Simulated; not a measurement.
Start of a relaxation of BeTe/ZnSe zinc blende (001) superlattice Be6Zn6Se5Te7 on Ge, with like interfaces:

```
CELL_PARAMETERS angstrom
      4.07765     0.00000     0.00000
      0.00000     4.07765     0.00000
      0.00000     0.00000    33.85895
ATOMIC_POSITIONS crystal
  Be 0.00000 0.00000 0.04121
  Te 0.50000 0.00000 0.08241
  Be 0.50000 0.50000 0.12362
  Te 0.00000 0.50000 0.16483
  Be 0.00000 0.00000 0.20604
  Te 0.50000 0.00000 0.24724
  Be 0.50000 0.50000 0.28845
  Te 0.00000 0.50000 0.32966
  Be 0.00000 0.00000 0.37086
  Te 0.50000 0.00000 0.41207
  Be 0.50000 0.50000 0.45328
  Te 0.00000 0.50000 0.49449
  Zn 0.00000 0.00000 0.53619
  Se 0.50000 0.00000 0.57840
  Zn 0.50000 0.50000 0.62061
  Se 0.00000 0.50000 0.66282
  Zn 0.00000 0.00000 0.70503
  Se 0.50000 0.00000 0.74724
  Zn 0.50000 0.50000 0.78945
  Se 0.00000 0.50000 0.83166
  Zn 0.00000 0.00000 0.87387
  Se 0.50000 0.00000 0.91608
  Zn 0.50000 0.50000 0.95829
  Te 0.00000 0.50000 0.00000
```

Level of theory: PBE (plane waves to 420 eV, PAW). Scalar-relativistic, without spin–orbit coupling. Its k-point mesh 6×6×1, Fermi–Dirac width 0.01 eV.

Held fixed: cell quantities a, b, angles; free forces relaxed under 0.02 eV/Å.

Q: What does it relax into, and how much energy is released?

A: The energy falls by 0.334 eV, and the end has space group P-4m2, which the start had and the run cannot lower.

```
CELL_PARAMETERS angstrom
      4.07765     0.00000     0.00000
      0.00000     4.07765     0.00000
      0.00000     0.00000    34.28996
ATOMIC_POSITIONS crystal
  Be 0.00000 0.00000 0.04357
  Te 0.50000 0.00000 0.08441
  Be 0.50000 0.50000 0.12512
  Te 0.00000 0.50000 0.16583
  Be 0.00000 0.00000 0.20654
  Te 0.50000 0.00000 0.24724
  Be 0.50000 0.50000 0.28795
  Te 0.00000 0.50000 0.32866
  Be 0.00000 0.00000 0.36936
  Te 0.50000 0.00000 0.41007
  Be 0.50000 0.50000 0.45091
  Te 0.00000 0.50000 0.49106
  Zn 0.00000 0.00000 0.53955
  Se 0.50000 0.00000 0.58113
  Zn 0.50000 0.50000 0.62276
  Se 0.00000 0.50000 0.66424
  Zn 0.00000 0.00000 0.70575
  Se 0.50000 0.00000 0.74724
  Zn 0.50000 0.50000 0.78874
  Se 0.00000 0.50000 0.83025
  Zn 0.00000 0.00000 0.87173
  Se 0.50000 0.00000 0.91336
  Zn 0.50000 0.50000 0.95494
  Te 0.00000 0.50000 0.00343
```
